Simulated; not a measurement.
Consider WSe₂ in the 2H-MoS2 type structure (space group P6_3/mmc, No. 194; layered, stacked along the Cartesian z axis).

```
CELL_PARAMETERS angstrom
      3.29952     0.00000     0.00000
     -1.64976     2.85747     0.00000
      0.00000     0.00000    13.14745
ATOMIC_POSITIONS crystal
  W  0.33333 0.66667 0.25000
  W  0.66667 0.33333 0.75000
  Se 0.33333 0.66667 0.62334
  Se 0.66667 0.33333 0.12334
  Se 0.66667 0.33333 0.37666
  Se 0.33333 0.66667 0.87666
```

Method: r2SCAN+rVV10 (PAW; 500 eV plane waves; spin-orbit coupling left out), earlier PAW set.

One change was made to it. Results:

The c/a ratio decreases by 0.044, from 3.985 to 3.941; the volume per atom falls by 2.54 Å³ (20.66 Å³ → 18.12 Å³).

**Question.** Which of these changes matches the shifts?
A) W → Te
B) W → Pt
C) Se → S

**Answer.** C, Se → S. For comparison, the volume per atom in the other runs: W → Te gives 27.41 Å³; W → Pt gives 20.93 Å³.

Whether these cells are dynamically stable was not tested. As relaxed here, TeSe2 and PtSe2 are hypothetical phases, not in the database extracts checked. All final runs are without spin polarisation. PtSe2 changed shape or symmetry markedly on relaxing and may have left the parent's structure type. PtSe2 has a high density of states at the Fermi level and may be magnetic at this level.
